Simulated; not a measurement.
Base system: Ni3N (space group P6_322, No. 182; non-magnetic; a cell from a computed database, its experimental status unchecked).

```yaml
crystal:
  lattice:
    - [4.54592, 0.00000, 0.00000]
    - [-2.27296, 3.93689, 0.00000]
    - [0.00000, 0.00000, 4.24016]
  atoms:
    - { symbol: Ni, position: [0.00000, 0.67084, 0.50000] }
    - { symbol: Ni, position: [0.32916, 0.00000, 0.00000] }
    - { symbol: Ni, position: [0.32916, 0.32916, 0.50000] }
    - { symbol: Ni, position: [0.00000, 0.32916, 0.00000] }
    - { symbol: Ni, position: [0.67084, 0.00000, 0.50000] }
    - { symbol: Ni, position: [0.67084, 0.67084, 0.00000] }
    - { symbol: N, position: [0.66667, 0.33333, 0.75000] }
    - { symbol: N, position: [0.33333, 0.66667, 0.25000] }
```

Calculations: PBEsol (plane waves to 420 eV, PAW, without spin-orbit coupling).

One change was made to it. Results:

| quantity | base | after |
|---|---|---|
| density | 8.32 g/cm³ | 7.22 g/cm³ |
| c/a ratio | 0.933 | 0.778 |

**Question.** Which change produced these results?
A) N → P
B) Ni → Nb
C) Ni → Si

**Answer.** A, N → P. For comparison, the density in the other runs: Ni → Si gives 3.36 g/cm³; Ni → Nb gives 8.29 g/cm³.

Whether these cells are dynamically stable was not tested. As relaxed here, Ni3P, Si3N and Nb3N are hypothetical phases, not in the database extracts checked. Starting moments died away, wholly or in part, for N → P and the base; another magnetic solution may exist. The final runs are not spin-polarised. Si3N has a high density of states at the Fermi level and may be magnetic at this level.

The program is a quantum-chemistry and plane-wave code.
